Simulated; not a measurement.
A self-consistent single point of CaCd2Sb2 (P-3m1, 5 atoms in the cell) with the unnamed code.

Level of theory: LDA (PW92), default PAW files made with PBE (plane waves; the unnamed code).

```
CELL_PARAMETERS angstrom
      4.68925     0.00000     0.00000
     -2.34462     4.06101     0.00000
      0.00000     0.00000     8.11251
ATOMIC_POSITIONS crystal
  Ca 0.00000 0.00000 0.00000
  Cd 0.33333 0.66667 0.63000
  Cd 0.66667 0.33333 0.37000
  Sb 0.33333 0.66667 0.26000
  Sb 0.66667 0.33333 0.74000
```

Reference input (self-consistent single point, DFT, LDA (PW92), plane waves, default PAW files made with PBE): basis.ecutwfc = 420 eV; kpoints.mp_grid.grid = 6 6 3; hamiltonian.xc = lda; hamiltonian.pseudopotentials = {kind: paw} (the program's default PAW files); scf.occupations.method = fermi_dirac; scf.occupations.width = 0.1 eV. This run's input differs from it in these lines:

Unnamed-code input:
```diff
@@ -14,3 +14,3 @@
 kpoints:
-  mp_grid: { grid: [6, 6, 3] }
+  mp_grid: { grid: [13, 13, 7] }
 hamiltonian:
```

Log, with long lists cut:

```
SCF iter   1: F=—  HF=-30681.981028 eV  |F-HF|=—  |Δ(HF+E_count)|=         —  Δρ=7.26e-3  dr2=6.01e-2  ethr=1.77e-3  ⟨swp⟩=9.8  Hψ=26848  notcnv=0
all-band conjugate gradients solve this SCF's bands
preconditioner: auto → Kerker (q_TF=auto, 2.445 Å⁻¹)
SCF iter   2: F=—  HF=-30681.969950 eV  |F-HF|=—  |Δ(HF+E_count)|=   1.11e-2  Δρ=3.27e-3  dr2=1.71e-2  ethr=7.52e-5  ⟨swp⟩=2.4  Hψ=10238  notcnv=0
   [... lines left out ...]
SCF iter   6: F=—  HF=-30681.966230 eV  |F-HF|=—  |Δ(HF+E_count)|=   1.38e-5  Δρ=6.64e-5  dr2=2.33e-5  ethr=1.56e-7  ⟨swp⟩=2.3  Hψ=9949  notcnv=0
SCF iter   7: F=—  HF=-30681.966232 eV  |F-HF|=—  |Δ(HF+E_count)|=   1.46e-6  Δρ=2.17e-5  dr2=2.33e-6  ethr=2.92e-8  ⟨swp⟩=2.0  Hψ=7032  notcnv=0
SCF iter   8: F=—  HF=-30681.966232 eV  |F-HF|=—  |Δ(HF+E_count)|=   1.50e-7  Δρ=8.45e-6  dr2=4.47e-7  ethr=2.91e-9  ⟨swp⟩=3.0  Hψ=10142  notcnv=0
SCF iter   9: F=-30681.966232 eV  HF=-30681.966232 eV  |F-HF|=1.58e-8  |Δ(HF+E_count)|=   5.12e-8  Δρ=3.84e-6  dr2=2.87e-8  ethr=1.25e-10  ⟨swp⟩=7.0  Hψ=23645  notcnv=0
SCF 1 converged in 9 iterations: F = -30681.966232 eV  dr2 = 2.87e-8
Free energy (F): -30681.966232 eV
Internal energy: -30681.960327 eV  (E = F + TS)
E sigma→0 (E₀):  -30681.963279 eV
Entropy (-TS):   -0.005905 eV (-1.181 meV/atom)
Fermi energy:    8.742392 eV
--- Forces (eV/Å), atoms counted from 1 ---
  atom   1  Ca     0.00000000    -0.00000000     0.00000000
  atom   2  Cd    -0.00000000     0.00000000     0.01556236
  atom   3  Cd     0.00000000    -0.00000000    -0.01556236
  atom   4  Sb    -0.00000000     0.00000000    -0.43017699
  atom   5  Sb     0.00000000    -0.00000000     0.43017699
--- Stress (GPa, compression-positive) ---
       -3.567372       0.000000      -0.000000
        0.000000      -3.567372       0.000000
       -0.000000       0.000000      -5.333379
  P = ⅓ Tr σ = -4.1560 GPa (-41.560 kbar)
  The stress holds the Pulay correction. Without it, at fixed plane waves, as pw.x and ABINIT print it: P = -4.1778 GPa
```

The run converged in 9 iterations. Against the reference run the free energy goes down by 5.0 meV/atom, the pressure hardly changes (-4.13 to -4.16 GPa) and the largest force moves little (0.427 to 0.430 eV/Å).

The starting cell was generated: these elements placed on a structure prototype, without a prior relaxation; it need not be a known phase or ordering of this composition. With a pressure of about -4 GPa the cell is away from its equilibrium volume at this level. The unnamed code's pressure includes its estimate of the finite-basis (Pulay) stress. The run gives no clean gap (levels at the Fermi energy touch, overlap or are partly filled at this smearing), which alone does not show that the compound is a metal.

Cost on one core of a shared machine: roughly 40 s.
